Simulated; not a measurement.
The parent structure is GaSb in the zinc blende structure (space group F-43m, No. 216).

```
CELL_PARAMETERS angstrom
      0.00000     3.06618     3.06618
      3.06618     0.00000     3.06618
      3.06618     3.06618     0.00000
ATOMIC_POSITIONS crystal
  Ga 0.00000 0.00000 0.00000
  Sb 0.25000 0.25000 0.25000
```

Cartesian axes are those of the cell as printed.

Method: r2SCAN, PAW, cutoff 500 eV, without spin-orbit coupling.

Strains are applied to the cell and any free atomic positions relax.

One change was made to it. Results:

```tsv
quantity	base	after
valence-band top at Γ (three highest levels, from the VBM)	0.00, 0.00, 0.00 eV	0.00, -0.18, -0.18 eV
band gap	0.41 eV	0.52 eV
pressure (mean of the normal stresses, compression positive)	0.01 GPa	1.74 GPa
shortest interatomic distance	2.655 Å	2.629 Å
```

**Question.** What was done to the base?
A) uniaxial strain ε_zz = −1.00 %
B) uniaxial strain ε_zz = −3.00 %
C) uniaxial strain ε_zz = −1.50 %
D) uniaxial strain ε_zz = −2.50 %

**Answer.** B, uniaxial strain ε_zz = −3.00 %. For comparison, the valence-band top at Γ in the other runs: uniaxial strain ε_zz = −2.50 % gives 0.00, -0.15, -0.15 eV; uniaxial strain ε_zz = −1.00 % gives 0.00, -0.06, -0.06 eV; uniaxial strain ε_zz = −1.50 % gives 0.00, -0.09, -0.09 eV.

With Sb present, leaving out spin-orbit coupling can change the band edges. Gaps are read on the SCF mesh and a high-symmetry path. Stability against distortions was not tested.
